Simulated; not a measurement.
Step 3 of the relaxation of N on the O site in alpha quartz, charge 0: positions (Å) and forces (eV/Å). The numbers are results of PBE, PAW (plane waves to 420 eV), not measurements. 2×2×2 Γ-centred k-points, spin-polarised from a moment of 1 μB. The relaxation began from the geometry relaxed at the charge before, with small random moves.

```
72
Lattice="10.0423 0.0000 0.0000 -5.0211 8.6968 0.0000 0.0000 0.0000 11.0190" Properties=species:S:1:pos:R:3:forces:R:3 pbc="T T T"
Si    -1.1912     2.0169     1.8107   -0.0701    0.8009    0.7538
Si     2.3759     0.0004     3.6594   -0.2888    0.0757   -0.0660
Si     1.3324     2.2850    -0.0163   -0.0968    0.0482    0.4555
N     -1.1534     3.1972     3.0575   -0.1591   -0.0500    0.0073
O      0.2685     1.8359     1.1351    0.1935   -0.3737   -0.4905
O      1.3911     1.1153     4.3267    0.2033    0.0086    0.1592
O      0.7846     3.6267     4.7921    0.5694    0.0890    0.4678
O      3.3362     0.6873     2.5385    0.0272   -0.0449    0.0682
O      2.7652     2.5511     0.7073    0.0077   -0.0122   -0.1193
Si    -1.2053     2.0742     7.3447    0.0463    0.0998   -0.3535
Si     2.3930    -0.0119     9.1832   -0.0032    0.0178    0.1866
Si     1.2986     2.2510     5.4970   -0.3155   -0.0478   -0.3615
O     -1.0572     3.2496     8.4575    0.0344    0.0094    0.0984
O      0.2149     1.7734     6.6087    0.0667    0.0021    0.1936
O      1.4483     1.1061     9.8916    0.0049   -0.0431   -0.1956
O      0.8421     3.6673    10.3033    0.0427   -0.0412   -0.1288
O      3.3406     0.6703     8.0504    0.0133   -0.0178   -0.0578
O      2.7364     2.5156     6.1987    0.1114   -0.0390    0.1065
Si    -3.6921     6.3966     1.8298    0.1382   -0.1323    0.1490
Si    -0.1054     4.3959     3.6870   -0.7849   -0.5280   -0.5886
Si    -1.1857     6.6237    -0.0001   -0.0475   -0.0544    0.2978
O     -3.5826     7.5750     2.9473    0.0586    0.0496    0.0345
O     -2.2376     6.1291     1.1477    0.0060    0.0855   -0.1297
O     -1.0527     5.5234     4.3706    0.2084    0.4643    0.2968
O     -1.7357     8.0347     4.8309    0.1378   -0.0176    0.1503
O      0.7937     5.0264     2.4827    0.3044    0.3980    0.1147
O      0.2553     6.9184     0.6975    0.0239    0.0411   -0.1101
Si    -3.7122     6.4064     7.3555   -0.0745   -0.0669   -0.2275
Si    -0.1065     4.3559     9.1734   -0.0172   -0.0166    0.0731
Si    -1.2136     6.6618     5.5296   -0.1103   -0.2606   -0.3405
O     -3.5789     7.5681     8.4859   -0.0032   -0.0075    0.0198
O     -2.2889     6.1197     6.6260    0.0746    0.1325    0.1001
O     -1.0616     5.4564     9.8950    0.0145   -0.0005   -0.1268
O     -1.6933     8.0049    10.3313   -0.0058    0.0054   -0.1228
O      0.8336     5.0572     8.0455   -0.0165    0.0042   -0.0262
O      0.2098     6.9490     6.2539    0.0517    0.0373    0.0171
Si     3.8259     2.0720     1.8464    0.0429    0.1683   -0.0507
Si     7.4215    -0.0159     3.6688    0.3701    0.2318   -0.1880
Si     6.3299     2.2797     0.0056    0.2764    0.1402    0.5724
O      3.9502     3.2436     2.9724   -0.0653   -0.1029    0.0025
O      5.2738     1.8100     1.1542   -0.0283   -0.0529   -0.1331
O      6.4870     1.1245     4.3508   -0.1181   -0.1524    0.0679
O      5.8439     3.6621     4.8212   -0.1134   -0.0850    0.0352
O      8.3944     0.6313     2.5212   -0.1741   -0.4179   -0.0971
O      7.7642     2.5821     0.7403   -0.2198   -0.2234   -0.5081
Si     3.8161     2.0465     7.3300    0.0047    0.1098   -0.0665
Si     7.4366    -0.0044     9.1951   -0.0197    0.0188    0.0897
Si     6.3323     2.2667     5.5005    0.3611    0.3443   -0.1891
O      3.9414     3.2141     8.4603   -0.0051   -0.0325   -0.0297
O      5.2535     1.7881     6.6188   -0.0780   -0.1370    0.0872
O      6.4999     1.1028     9.9268   -0.0623   -0.1100   -0.1787
O      5.8365     3.6503    10.3135   -0.0487   -0.0084   -0.1602
O      8.3673     0.6977     8.0635   -0.0415   -0.0653    0.0346
O      7.7666     2.5610     6.2169   -0.1406   -0.2026    0.1815
Si     1.3231     6.4229     1.8203   -0.0838   -0.2745    0.1174
Si     4.9099     4.3483     3.6807    0.1374   -0.0372   -0.0915
Si     3.8374     6.5995    -0.0079    0.0344   -0.1234    0.1907
O      1.4545     7.5561     2.9805   -0.1141    0.0318    0.0331
O      2.7715     6.1421     1.1387   -0.0069    0.0607   -0.1196
O      3.9591     5.4715     4.3693   -0.0582    0.0441    0.1230
O      3.3683     8.0136     4.7925   -0.0959   -0.0320    0.1366
O      5.8736     5.0175     2.5493   -0.0563    0.0976   -0.0208
O      5.2867     6.8448     0.6870   -0.0923    0.0549   -0.1379
Si     1.3028     6.4483     7.3496    0.0618   -0.0466    0.0281
Si     4.8917     4.3251     9.1684    0.0151    0.0522    0.1632
Si     3.8266     6.6289     5.5108    0.0562    0.0652   -0.3027
O      1.4465     7.5941     8.4964   -0.0038   -0.0245   -0.0506
O      2.7270     6.1734     6.6149   -0.1072   -0.0465    0.1244
O      3.9358     5.4287     9.8849   -0.0108    0.0146   -0.0969
O      3.3656     7.9844    10.3103    0.0036    0.0990   -0.0552
O      5.8414     5.0174     8.0438   -0.0168    0.0453    0.0399
O      5.2573     6.8925     6.2279    0.0515   -0.0188    0.1445
```

The cell's energy here lies 0.14 eV above the relaxed end, reached after 7 steps.
